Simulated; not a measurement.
# Point defect Bi on the As site in zinc-blende GaAs

Calculation: PBE, PAW (plane waves to 420 eV). Details: 64-site cell; 2×2×2 shifted k-points; start: the As site; no spin–orbit coupling; the functional leaves the host a gap of only 0.16 eV; not converged in cell size.

Neighbours after relaxation, in Å: of the Bi atom: Ga 2.67, Ga 2.67, Ga 2.67, Ga 2.67.

```
charge         moment (μB)  largest move off a lattice site (Å)
------  ------------------  -----------------------------------
0       not spin-polarised                                 0.18
```
